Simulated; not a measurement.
# Pt: Pt → Fe

Consider Pt in the fcc (Cu type) structure (space group Fm-3m, No. 225; a = 3.9183 Å).

Modification: Fe takes the place of Pt on all its sites, then cell and atoms are relaxed.

Level of theory: PBEsol, PAW, cutoff 420 eV, scalar-relativistic without spin-orbit coupling. k-mesh 23×23×23 (Γ-centred); smearing 0.05 eV (Fermi–Dirac), for the changed cell.

The lattice parameter a decreases by 0.513 Å, from 3.918 Å to 3.405 Å and the shortest interatomic distance falls by 0.363 Å (2.771 Å → 2.408 Å). The band gap remains zero.

Final structure:

```
Fe
1.0
    0.00000     1.70258     1.70258
    1.70258     0.00000     1.70258
    1.70258     1.70258     0.00000
Fe
1
Direct
  0.00000   0.00000   0.00000
```

Stability against distortions was not tested. Seeded moments were not kept for Pt → Fe. All final runs are without spin polarisation. This is not the structure that Fe has at room temperature and ambient pressure.
